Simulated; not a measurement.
MoPt$_{3}$ (Pmm2), PBEsol, DFPT electron-phonon coupling, linearised Boltzmann equation. Phonon-limited resistivity 16.3 μΩ·cm at 300 K along x (a = (2.76, 0.00, 0.00) Å; b = (0.00, 4.50, 0.00) Å; c = (0.00, 0.00, 4.82) Å), 22.1 μΩ·cm at 400 K, current-weighted mean free path 3.9 nm, Drude plasma energy 6.63 eV.

What temperature coefficient of resistance follows, and how does it compare with 1/T?

(ρ₄₀₀ − ρ₃₀₀)/(100 K × ρ₃₀₀) = 3.56×10⁻³ K⁻¹, against 1/T = 3.33×10⁻³ K⁻¹ for a resistivity proportional to T. It lies higher because phonons are still being populated at 300 K; impurities would add a constant and lower it.

Estimate the electronic thermal conductivity at 300 K by the Wiedemann-Franz law (L₀ = 2.44×10⁻⁸ W·Ω/K²).

L₀T/ρ = 2.44×10⁻⁸ × 300/(16.3×10⁻⁸) = 44.9 W/(m·K). Inelastic scattering puts the true Lorenz number somewhat under L₀ near and below the Debye temperature.

What is the classical skin depth at 1 GHz (nonmagnetic, μ₀ = 1.257×10⁻⁶ H/m)?

δ = √(ρ/(π f μ₀)) = 6430 nm.

A metal at this level (no band gap). Only scattering by harmonic phonons is included (no impurities, grain boundaries, electron-electron scattering or thermal expansion). Spin-orbit coupling is left out, which matters with elements this heavy. Halving the electron mesh (32x20x20) moves the resistivity by up to 4 % at 300 K, the mean free path by up to 4 %. Smearing 0.20 eV; phonons on a 5x3x3 q mesh, which this run doesn't test.

Computed structure with no diffraction record at hand here (it may be known, metastable or hypothetical): MoPt3 (Pmm2).
